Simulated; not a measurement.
Worked calculations on one periodic cell of amorphous Hf18O39La2: Hf18O39La2, 59 atoms, volume 777.8 Å³, made by a melt-quench on the CHGNet potential and relaxed with DFT. O atoms were pushed apart under 1.9 Å during the dynamics, to hinder bonds among them. It is a model cell: composition and starting density were chosen by hand, and all elements were melted together. Level of theory: PBE, scalar-relativistic without spin-orbit coupling (plane waves to 420 eV, PAW). Sampling: a 2×2×2 Γ-centred mesh; Fermi-Dirac width 0.02 eV; no spin polarisation. Its volume was relaxed, its shape was free, and it stands at a mean pressure of 0.1 GPa with stress components up to 0.1 GPa; the relaxation ran on the zone centre alone. Its density went from a set 8.75 to 8.78 g/cm³. The cell is small and was quenched far faster than a real film, so it is one sample of the glass.

Problem. Count formal charges (Hf +4, O -2, La +3). What does the count lead one to expect at the Fermi level, and what does the calculation give?

Solution. 18 × (+4) + 39 × (-2) + 2 × (+3) = 0. The charges balance, so the anion-derived valence states can be full and a gap can open. On this mesh the highest filled and lowest empty level lie 3.94 eV apart, the PBE gap of this cell, with a localised state at one edge or both.

Four energies for an added electron at PBE on the zone centre alone (charged cells in a uniform background, spin-polarised): neutral at the neutral geometry -317713.464 eV; charged at the neutral geometry -317697.677 eV; charged and relaxed -317698.181 eV; neutral at the charged geometry -317712.769 eV.

Problem. Find the two relaxation energies and their sum, the reorganisation energy.

Solution. On charging: -317697.677 − (-317698.181) = 0.504 eV. On discharging: -317712.769 − (-317713.464) = 0.695 eV. The sum is 1.199 eV. The carrier's level spreads over 15 of the 59 atoms' worth, so it counts as partly localised, most on one Hf atom with neighbours O 1.96 Å, O 1.96 Å, O 2.08 Å, O 2.12 Å, O 2.13 Å (neutral geometry). The values are uncorrected: the image energy of a point charge in this cell, 2.84 × 14.40 / (2 × 9.2) = 2.2 eV before screening, is screened by electrons alone at the fixed geometry and by ions too after relaxing, and the carrier can be spread before it relaxes, so each term can be off by up to that value times 1/ε∞, some tenths of an eV. PBE's self-interaction favours spread-out carriers, so a hybrid can localise more.

Three energies for a hole at PBE on the zone centre alone (charged cells in a uniform background, spin-polarised): neutral at the neutral geometry -317713.464 eV; charged at the neutral geometry -317725.213 eV; charged and relaxed -317725.381 eV.

Problem. Find the relaxation energy on charging, which is one of the two parts of the reorganisation energy.

Solution. On charging: -317725.213 − (-317725.381) = 0.168 eV. The carrier's level spreads over 4 of the 59 atoms' worth, so it counts as localised, most on one O atom with neighbours Hf 2.07 Å, Hf 2.08 Å, Hf 2.31 Å (neutral geometry). The values are uncorrected: the image energy of a point charge in this cell, 2.84 × 14.40 / (2 × 9.2) = 2.2 eV before screening, is screened by electrons alone at the fixed geometry and by ions too after relaxing, and the carrier can be spread before it relaxes, so each term can be off by up to that value times 1/ε∞, some tenths of an eV. PBE's self-interaction favours spread-out carriers, so a hybrid can localise more.
